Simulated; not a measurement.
What pressure 4.5 GPa does to hypothetical fluorite HfGe2

The parent structure is HfGe₂ in the fluorite structure (space group Fm-3m, No. 225; a = 6.357 Å; a hypothetical phase, not in the database extracts checked).

Now apply this change: a hydrostatic pressure of 4.5 GPa.

The values are results of PBEsol (PAW; 420 eV plane waves; no spin-orbit coupling), earlier PAW set, not measurements. k-mesh 13×13×13 (Γ-centred); smearing 0.05 eV (Fermi–Dirac).

```json
[
 {"quantity": "density", "base": "8.37 g/cm³", "changed": "8.78 g/cm³", "shift": "+0.41 g/cm³"},
 {"quantity": "lattice parameter a", "base": "6.357 Å", "changed": "6.256 Å", "shift": "-0.1003 Å"},
 {"quantity": "shortest interatomic distance", "base": "2.753 Å", "changed": "2.709 Å", "shift": "-0.0434 Å"},
 {"quantity": "enthalpy H = E + PV relative to the base's energy", "base": "–", "changed": "+0.59 eV/atom", "shift": "–"},
 {"quantity": "band gap", "base": "zero", "changed": "zero", "shift": "–"}
]
```

Load acts through the strain it causes; cell and atoms are relaxed under it. Whether these cells are dynamically stable was not tested. The final runs are not spin-polarised.
